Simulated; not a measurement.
## (Al,Ga)N: AlGaN2

A 16-atom cell of (Al,Ga)N started in the wurtzite structure, site fractions Al 0.500, Ga 0.500, short-range order 0.00 in the first shell of the mixed sites (0 is random, a negative value favours unlike neighbours), space group Pm at the end.

The mixing enthalpy is taken against the end members in the wurtzite type, relaxed in the same cell and mesh.

Levels used, each named beside its values: PBE (plane waves to 420 eV, PAW); HSE06 (plane waves to 420 eV, PAW). Geometries and values that name no level are of the first. Spin–orbit coupling is left out; PBE gaps are too small against experiment. Its k-point mesh 3×4×4, Fermi–Dirac width 0.01 eV. HSE06 ran on meshes of its own (2×3×3); its edges and gaps are taken over the mesh and over extra points off it, mostly where PBE has its edges.

| Property | Result |
|---|---|
| volume per atom | 11.19 Å³ |
| Ga–N bonds | 1.965 Å on average, from 1.948 to 1.979 (16) |
| Al–N bonds | 1.911 Å on average, from 1.894 to 1.926 (16) |
| mixing enthalpy per site of the mixed sublattice | 11 meV |
| departure of the mean lattice parameter from Vegard's line | under 0.15 %, inside the noise of the relaxations |
| PBE gap over the mesh and listed points off it | 2.78 eV |
| HSE06 gap (2×3×3 mesh) | 4.09 eV |
| gap bowing from this cell (PBE) | 0.4 eV |
| gap bowing from this cell (HSE06) | 0.3 eV |

```xyz
16
Lattice="6.3452 0.0000 0.0000 0.0000 5.4934 -0.0001 0.0000 -0.0001 5.1383" Properties=species:S:1:pos:R:3 pbc="T T T"
Ga     0.0231     1.8382    -0.0020
Ga     3.1495     1.8382    -0.0020
Al     1.5863     4.5808    -0.0066
Ga     4.7589     4.5614    -0.0016
Al     1.5863     0.8995     2.5597
Ga     4.7589     0.9187     2.5644
Al     3.1523     3.6682     2.5600
Al     0.0204     3.6682     2.5600
N      0.0450     1.8537     1.9720
N      3.1276     1.8537     1.9720
N      1.5863     4.5853     1.9157
N      4.7589     4.5228     1.9753
N      1.5863     0.8613     4.4685
N      4.7589     0.9246     4.5295
N      3.1284     3.6861     4.4720
N      0.0442     3.6861     4.4720
```
